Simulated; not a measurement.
composition GaGe15, cell Ga4Ge60, held well above this temperature first [in the run: it was liquid; mean temperature 1487 K (target 1490 K)]; MD at a mean temperature of 1487 K and a mean pressure of -0.1 GPa, 6.0 ps sampled (in preparation the cell's shape was held), k-points: one point, (1/4, 1/4, 1/4), no spin polarisation or spin-orbit coupling.

Prepared at the same level. The solute's share, one atom in sixteen, is far above doping levels in devices. Atoms moved only 1.3 Å² (mean square) in the hot stage, but by tens of Å² while sampled, so the liquid did mix. On the run's last frame a denser k-mesh moved the forces by 0.100 eV/Å rms, the static pressure by 0.09 GPa and the free energy by 9 meV/atom, which is about how far such values are converged. Warnings of the run: stress scf threshold loose, symmetry auto disabled.

Predict the coordination of Ga (bonds up to Ga-Ga 3.82, Ga-Ge 4.22 Å); Ge-Ga-Ge angle from PBE.


The coordination of Ga (bonds up to Ga-Ga 3.82, Ga-Ge 4.22 Å) is 12.3 (12-fold 27 %, 13-fold 20 %, 11-fold 17 %) and the Ge-Ga-Ge angle comes out as mean 95°, spread 35°, with two broad maxima of almost equal height, near 50° and near 95°. The count hangs on the cutoff: the Ga-Ge distribution has only a shallow minimum at 4.22 Å, and a shorter cutoff would give fewer neighbours. It is not to be set against counts made with other cutoffs, such as 3.82 Å for Ge-Ge.
